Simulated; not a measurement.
Input and output of a self-consistent single point for VH2 (I4mm, 3 atoms in the cell) (unnamed code).

Method: PBEsol, default PAW files made with PBE (plane waves; the unnamed code).

The change in words: lattice scaled by 0.98; kpoints.mp_grid.grid: 13 13 13 → 8 8 8. Reference geometry:
```yaml
crystal:
  lattice:
    - [0.00000, 2.10387, 2.10387]
    - [2.10387, 0.00000, 2.10387]
    - [2.10387, 2.10387, 0.00000]
  atoms:
    - { symbol: V, position: [0.01188, 0.01188, 0.98812] }
    - { symbol: H, position: [0.75000, 0.75000, 0.75000] }
    - { symbol: H, position: [0.25000, 0.25000, 0.25000] }
```

Reference input (self-consistent single point, DFT, PBEsol, plane waves, default PAW files made with PBE): basis.ecutwfc = 420 eV; kpoints.mp_grid.grid = 13 13 13; hamiltonian.xc = pbesol; hamiltonian.pseudopotentials = {kind: paw} (the program's default PAW files); scf.occupations.method = gaussian; scf.occupations.width = 0.1 eV. This run's input differs from it in these lines:

Unnamed-code input:
```diff
@@ -2,9 +2,9 @@
   lattice:
-    - [0.000000, 2.103873, 2.103873]
-    - [2.103873, 0.000000, 2.103873]
-    - [2.103873, 2.103873, 0.000000]
+    - [0.000000, 2.061796, 2.061796]
+    - [2.061796, 0.000000, 2.061796]
+    - [2.061796, 2.061796, 0.000000]
   atoms:
-    - { symbol: V, position_ang: [0.000000, 0.000000, 0.050001] }
-    - { symbol: H, position_ang: [3.155810, 3.155810, 3.155810] }
-    - { symbol: H, position_ang: [1.051937, 1.051937, 1.051937] }
+    - { symbol: V, position_ang: [-0.000000, -0.000000, 0.049001] }
+    - { symbol: H, position_ang: [3.092694, 3.092694, 3.092694] }
+    - { symbol: H, position_ang: [1.030898, 1.030898, 1.030898] }
 basis:
@@ -13,3 +13,3 @@
   mp_grid:
-    grid: [13, 13, 13]
+    grid: [8, 8, 8]
 hamiltonian:
```

Output (repeated stretches shortened):

```
SCF iter   1: F=—  HF=-2917.413561 eV  |F-HF|=—  |Δ(HF+E_count)|=         —  Δρ=1.05e-2  dr2=8.09e-3  ethr=1.77e-3  ⟨swp⟩=4.0  Hψ=3435  notcnv=0
all-band conjugate gradients solve this SCF's bands
preconditioner: auto → none
SCF iter   2: F=—  HF=-2917.412218 eV  |F-HF|=—  |Δ(HF+E_count)|=   1.34e-3  Δρ=6.30e-3  dr2=3.59e-3  ethr=5.39e-5  ⟨swp⟩=1.0  Hψ=1180  notcnv=0
SCF iter   3: F=—  HF=-2917.411297 eV  |F-HF|=—  |Δ(HF+E_count)|=   9.21e-4  Δρ=7.66e-4  dr2=5.03e-5  ethr=2.39e-5  ⟨swp⟩=2.0  Hψ=829  notcnv=0
SCF iter   4: F=—  HF=-2917.411280 eV  |F-HF|=—  |Δ(HF+E_count)|=   1.66e-5  Δρ=1.35e-4  dr2=1.14e-6  ethr=3.35e-7  ⟨swp⟩=2.0  Hψ=1139  notcnv=0
iter 5 did not close the SCF: its close was put off for the readings that it lacked (scf_convergence_deferred on its scf_iter line)
SCF iter   5: F=-2917.411281 eV  HF=-2917.411281 eV  |F-HF|=1.28e-9  |Δ(HF+E_count)|=   6.28e-7  Δρ=1.85e-5  dr2=2.62e-8  ethr=7.63e-9  ⟨swp⟩=2.6  Hψ=950  notcnv=0
SCF iter   6: F=-2917.411281 eV  HF=-2917.411281 eV  |F-HF|=4.29e-10  |Δ(HF+E_count)|=   9.00e-9  Δρ=2.38e-6  dr2=4.80e-10  ethr=1.75e-10  ⟨swp⟩=2.8  Hψ=2442  notcnv=0
SCF 1 converged in 6 iterations: F = -2917.411281 eV  dr2 = 4.80e-10
Free energy (F): -2917.411281 eV
Internal energy: -2917.401242 eV  (E = F + TS)
E sigma→0 (E₀):  -2917.406261 eV
Entropy (-TS):   -0.010039 eV (-3.346 meV/atom)
Fermi energy:    14.680144 eV
--- Forces (eV/Å), atoms counted from 1 ---
  atom   1  V      0.00000000     0.00000000    -0.54988550
  atom   2  H     -0.00000000    -0.00000000     0.27494364
  atom   3  H      0.00000000     0.00000000     0.27494364
--- Stress (GPa, compression-positive) ---
        6.463522       0.000000       0.000000
        0.000000       6.463522       0.000000
        0.000000       0.000000       6.141518
  P = ⅓ Tr σ = 6.3562 GPa (63.562 kbar)
  The stress holds the Pulay correction. Without it, at fixed plane waves, as pw.x and ABINIT print it: P = 6.0227 GPa
```

The run converged in 6 iterations. Against the reference run the free energy rises by 4.1 meV/atom, the pressure goes from -5.33 to 6.36 GPa and the largest force goes from 0.477 to 0.550 eV/Å. The energy rise is not the cost of compression alone: the two pressures are nearly opposite, so the compression by itself costs little, and much of the rise comes from the coarser k-point mesh.

The starting cell comes from a database of computed structures (which also holds hypothetical and non-ambient phases and stackings), without a prior relaxation at this level. Its lattice was rescaled by up to half a per cent. One atom was moved a little off its site on purpose. For this run, on top of that: lattice scaled by 0.98. Spin polarisation is off. With a pressure of about 6 GPa the cell is away from its equilibrium volume at this level. The unnamed code's pressure includes its estimate of the finite-basis (Pulay) stress.
